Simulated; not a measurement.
## N on the 1x1 (100) surface of fcc Cu, one in a 1x1 cell, started at the site 'hollow Cu-Cu-Cu-Cu over Cu at depth 1.8 Å'

Computed with PBE (plane waves to 420 eV, PAW).

Set-up: 5 atoms, 5.3 Å thick at the start under the adsorbate (thin: gaps and levels are the slab's own); mesh 12x12x1; 0.1 eV smearing; dipole correction on; 2 atoms held, the rest relaxed; symmetry of the start imposed; spin-polarised, no spin-orbit, no U, no dispersion correction. The starting moment vanished. At the end it is bonded to 4 Cu. In PBE it is, or lies within 0.03 eV of, the lowest of the starts that converged.

The adsorption energy against ½ N2(g) comes out as 2.14 eV and the work function of the top face comes out as 6.13 eV. The change of the work function comes out as 1.59 eV and the change of the step from the bottom to the top vacuum level, against the clean slab comes out as 1.66 eV. The energy released by relaxation is 0.49 eV and the height of the binding atom over the mean of the host atoms within 0.3 Å of the top one is 0.550 Å. The magnetic moment of the cell is 0.00 μB, the nearest host atoms of the binding atom is Cu at 1.90 Å, Cu at 2.61 Å, Cu at 4.77 Å and the largest move of a host atom is 0.27 Å. The cost comes out as roughly 4 core-minutes.

A negative adsorption energy means that the adsorbate is more stable on the surface than in its reference.
